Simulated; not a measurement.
V2AlC (P6_3/mmc), PBEsol, DFPT electron-phonon coupling, linearised Boltzmann equation run with an electronic-structure code: phonon-limited resistivity 49.4 μΩ·cm at 300 K along z (a = (2.88, 0.00, 0.00) Å; b = (-1.44, 2.49, 0.00) Å; c = (0.00, 0.00, 13.02) Å), 72.6 μΩ·cm at 400 K, current-weighted mean free path 7.0 nm, Drude plasma energy 2.30 eV.

Task: Estimate the resistivity of a 80 nm square wire with diffuse walls from ρ ≈ ρ₀(1 + 3ℓ/4d).

Result: 1 + 0.75 × 7.0/80 = 1.07, so ρ ≈ 52.6 μΩ·cm and a line 1 μm long has 82.3 Ω. The formula is the free-electron limit for d well above ℓ; grain boundaries add to it.

Task: What is the classical skin depth at 10 GHz (nonmagnetic, μ₀ = 1.257×10⁻⁶ H/m)?

Result: δ = √(ρ/(π f μ₀)) = 3540 nm.

Task: What temperature coefficient of resistance follows, and how does it compare with 1/T?

Result: (ρ₄₀₀ − ρ₃₀₀)/(100 K × ρ₃₀₀) = 4.70×10⁻³ K⁻¹, against 1/T = 3.33×10⁻³ K⁻¹ for a resistivity proportional to T. It lies higher because phonons are still being populated at 300 K; impurities would add a constant and lower it.

A metal at this level (no band gap). Only scattering by harmonic phonons is included (no impurities, grain boundaries, electron-electron scattering or thermal expansion). Spin-orbit coupling is left out. Halving the electron mesh (32x32x8) moves the resistivity by up to 7 % at 300 K, the mean free path by up to 8 %. Smearing 0.20 eV; phonons on a 6x6x1 q mesh, which this run doesn't test.

Computed structure with no diffraction record at hand here (it may be known, metastable or hypothetical): V2AlC (P6_3/mmc). Treated as nonmagnetic (a ferromagnetic start lost its moment, other orders weren't tried): V2AlC (P6_3/mmc).
